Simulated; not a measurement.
Start from GaSb in the zinc blende structure (space group F-43m, No. 216; a = 6.213 Å). Axes: x, y, z lie along the cube axes.

All numbers come from an electronic-structure code, PBE, PAW, cutoff 420 eV, no SOC.

Before the change:

The pressure comes out as 0.0 GPa and the volume per atom is 29.99 Å³.

One thing is altered: biaxial strain +2.08 %, plane normal [111], relaxed out of plane (Cartesian); in-plane vectors clamped, the third vector and the atoms free.

Problem. Estimate the effect on the pressure, energy relative to the base and volume per atom.

Solution. The pressure (mean of the normal stresses, compression positive) goes from zero to -1.3 GPa; the energy grows by 7.9 meV/atom; the volume per atom goes up by 0.978 Å³, from 29.99 Å³ to 30.96 Å³.

Whether these cells are dynamically stable was not tested. All final runs are without spin polarisation.
